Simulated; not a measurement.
# (CaTiO3)4/(NaNbO3)4 cubic perovskite (001) superlattice on CaTiO3 (CaTiO3 and NaNbO3 held in this type, which need not be the stable form; untilted, as the cell's symmetry holds it, where a distortion can lie lower; ending in P4mm with a mean c/a of 1.05, so no longer cubic)

A (001) superlattice of 4 unit cells of CaTiO3 and 4 of NaNbO3 (both in the cubic perovskite type), in-plane lattice that of CaTiO3; the cell holds Ca4O24Ti4Na4Nb4 (CaTiO3 and NaNbO3 held in this type, which need not be the stable form; untilted, as the cell's symmetry holds it, where a distortion can lie lower; ending in P4mm with a mean c/a of 1.05, so no longer cubic).

Calculation: PBE (plane waves to 420 eV, PAW). Scalar-relativistic, without spin–orbit coupling; the runs are not spin-polarised. Its k-point mesh 10×10×1, Fermi–Dirac width 0.05 eV.

- period: 32.60 Å
- in-plane lattice vector: 3.882 Å
- strain of bulk NaNbO3 held on this lattice, in plane and along the normal: -2.36 %, then +0.90 %
- band offsets: not given, since the middle of a layer isn't like its bulk (the averaged potential bends, or planes rumple or pair)

```xyz
40
Lattice="3.8822 0.0000 0.0000 0.0000 3.8822 0.0000 0.0000 0.0000 32.6005" Properties=species:S:1:pos:R:3 pbc="T T T"
Ca     0.0000     0.0000     0.1580
O      1.9411     1.9411     0.1748
Ti     1.9411     1.9411     2.0458
O      1.9411     0.0000     2.1389
O      0.0000     1.9411     2.1389
Ca     0.0000     0.0000     3.9711
O      1.9411     1.9411     4.0648
Ti     1.9411     1.9411     5.9523
O      1.9411     0.0000     6.0380
O      0.0000     1.9411     6.0380
Ca     0.0000     0.0000     7.8532
O      1.9411     1.9411     7.9560
Ti     1.9411     1.9411     9.8394
O      1.9411     0.0000     9.9305
O      0.0000     1.9411     9.9305
Ca     0.0000     0.0000    11.7914
O      1.9411     1.9411    11.8500
Ti     1.9411     1.9411    13.6967
O      1.9411     0.0000    13.7817
O      0.0000     1.9411    13.7817
Na     0.0000     0.0000    15.3366
O      1.9411     1.9411    15.9308
Nb     1.9411     1.9411    17.7497
O      1.9411     0.0000    18.0979
O      0.0000     1.9411    18.0979
Na     0.0000     0.0000    19.6620
O      1.9411     1.9411    20.1958
Nb     1.9411     1.9411    22.0116
O      1.9411     0.0000    22.3584
O      0.0000     1.9411    22.3584
Na     0.0000     0.0000    23.9269
O      1.9411     1.9411    24.4628
Nb     1.9411     1.9411    26.2794
O      1.9411     0.0000    26.6236
O      0.0000     1.9411    26.6236
Na     0.0000     0.0000    28.1668
O      1.9411     1.9411    28.7305
Nb     1.9411     1.9411    30.5622
O      1.9411     0.0000    30.9074
O      0.0000     1.9411    30.9074
```
